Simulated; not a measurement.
Input for TaN(111), Ta-ended-slab (7 atoms):

Input:
```yaml
crystal:
  lattice:
    - [3.111, 0.0, 0.0]
    - [-1.5555, 2.694205, 0.0]
    - [0.0, 0.0, 25.621]
  atoms:
    - { symbol: Ta, position: [0.3333333, 0.6666667, 0.3512743] }
    - { symbol: N, position: [0.6666667, 0.3333333, 0.4008509] }
    - { symbol: Ta, position: [0.0, 0.0, 0.4504235] }
    - { symbol: N, position: [0.3333333, 0.6666667, 0.5] }
    - { symbol: Ta, position: [0.6666667, 0.3333333, 0.5495765] }
    - { symbol: N, position: [0.0, 0.0, 0.5991491] }
    - { symbol: Ta, position: [0.3333333, 0.6666667, 0.6487257] }
basis:
  ecutwfc: 420
  ecutrho_ratio: 4
  xc_grid: 2
kpoints:
  mp_grid: { grid: [18, 18, 1] }
hamiltonian:
  xc: pbe
  dispersion: d3bj
  pseudopotentials: { kind: paw }
scf:
  n_extra_bands: 17
  occupations: { method: fermi_dirac, width: 0.05 }
output:
  forces: true
  stress: true
relax:
  f_tol: 0.01
  max_steps: 60
  cell: { fix: [c, alpha, beta], stress_tol: 0.02 }
```

Method: PBE+D3(BJ) (plane waves to 420 eV, PAW). Scalar-relativistic, without spin–orbit coupling; the runs are not spin-polarised. Its k-point mesh 18×18×1, Fermi–Dirac width 0.05 eV.

Problem. What does the end of the output print (band table and long remarks left out, numbers rounded to eight decimals)?

Solution. 
```
SCF converged after 6 iterations
Free energy (F): -40886.248929 eV
Harris-Foulkes:  -40886.248929 eV  (|F-HF|=1.46e-11)
Internal energy: -40886.214567 eV  (E = F + TS)
E sigma→0 (E₀):  -40886.231748 eV
Entropy (-TS):   -0.034363 eV (-4.909 meV/atom)
Fermi energy:    5.548383 eV
--- Per-component energies (eV) ---
  E_band       = -1275.079712
  E_kinetic    = 1867.231615
  E_local      = -87142.889539  (includes V_loc(G=0)·N_el)
  E_nonlocal   = 193.803424
  E_hartree    = 42683.253763
  E_xc         = -1056.739029
  E_vxc        = -1049.075906  (∫ρ·V_xc dr)
  E_paw        = -33969.328710  (= ΣΔE_a)
  E_vpaw       = -510.657664  (= ΣTr[D̂ρ^β])
  E_aug_tail   = 0.000929  (compensation charges beyond the density's cutoff)
  E_ewald      = 36541.218902
  E_disp       = -2.765921  (pairwise vdW)
  E_smearing   = -0.034363  (= −TS)
  E_closure    = 0.000000  (closes the sum)
  Σ components = -40886.248929   (vs F -40886.248929, Δ=0.00e0)
--- Forces (eV/Å), atoms counted from 1 ---
  atom   1  Ta     0.00000000    0.00000000     0.00027577
  atom   2  N     0.00000000     0.00000000    -0.00067322
  atom   3  Ta    0.00000000     0.00000000     0.00206274
  atom   4  N      0.00000000     0.00000000     0.00000000
  atom   5  Ta     0.00000000     0.00000000    -0.00206274
  atom   6  N     0.00000000    0.00000000     0.00067322
  atom   7  Ta    0.00000000     0.00000000    -0.00027577
  max |Σ_I F_I| component: 4.63e-18 eV/Å
--- Stress (GPa, compression-positive) ---
        0.005187       0.000000       0.000000
       0.000000       0.005187      0.000000
        0.000000      0.000000      -0.018524
  P = ⅓ Tr σ = -0.0027 GPa (-0.027 kbar)
--- Relaxed structure (8 steps of the walk, 8 accepted, 2 SCFs on fresh bases) ---
  F+E_penalty+E_count = -40886.24892929 eV   max|allowed force component| = 2.063e-3 eV/Å   (the final SCF, on the basis selected at the relaxed cell)
  cell:  # Å, volume = 201.5586 Å³
    - [3.01395907, 0.0, 0.0]
    - [-1.50697954, 2.61016512, 0.0]
    - [0.0, 0.0, 25.621]
  atoms:
    - { symbol: Ta, position: [0.33333333, 0.66666667, 0.34650613] }
    - { symbol: N, position: [0.66666667, 0.33333333, 0.39692336] }
    - { symbol: Ta, position: [0.0, 0.0, 0.44952601] }
    - { symbol: N, position: [0.33333333, 0.66666667, 0.5] }
    - { symbol: Ta, position: [0.66666667, 0.33333333, 0.55047399] }
    - { symbol: N, position: [0.0, 0.0, 0.60307664] }
    - { symbol: Ta, position: [0.33333333, 0.66666667, 0.65349387] }
```

Cost: very roughly 110 core-seconds.
